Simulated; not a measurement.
Band offsets of ZnS less Si at a (110) junction, both in the zinc blende type on the lattice of Si strained by +1 %, plain interfaces, from a 7/7 superlattice relaxed at PBE. Every level ran on that geometry; hybrids on coarser meshes.

Values marked by level come from PBE (plane waves to 420 eV, PAW); r2SCAN (plane waves to 500 eV, PAW); HSE06 (plane waves to 420 eV, PAW); HSE06 with spin-orbit coupling (plane waves to 420 eV, PAW). Geometries and values that name no level are of the first. Values not marked SOC have no spin–orbit coupling; PBE gaps are too small against experiment. Its k-point mesh 6×5×1, Fermi–Dirac width 0.01 eV. HSE06 ran on meshes of its own (5×4×5, 4×3×1, 4×3×5); its edges and gaps are taken over the mesh and over extra points off it, mostly where PBE has its edges.

| level | valence offset (eV) | conduction offset (eV) | alignment |
|---|---|---|---|
| PBE | -1.32 | -0.01 | – |
| r2SCAN | -1.46 | +0.21 | – |
| HSE06 edges, PBE line-up | (withheld) | (withheld) | – |
| HSE06 | (withheld) | (withheld) | – |
| HSE06+SOC | (withheld) | (withheld) | – |

**Question.** Some entries are withheld; supply them.

**Answer.** 
- HSE06 edges, PBE line-up, valence offset (eV): -1.70
- HSE06 edges, PBE line-up, conduction offset (eV): +0.25
- HSE06, valence offset (eV): -1.70
- HSE06, conduction offset (eV): +0.25
- HSE06+SOC, valence offset (eV): -1.70
- HSE06+SOC, conduction offset (eV): +0.25

Against the last row, PBE's valence offset differs by +0.38 eV and its conduction offset by -0.26 eV (PBE less that row).
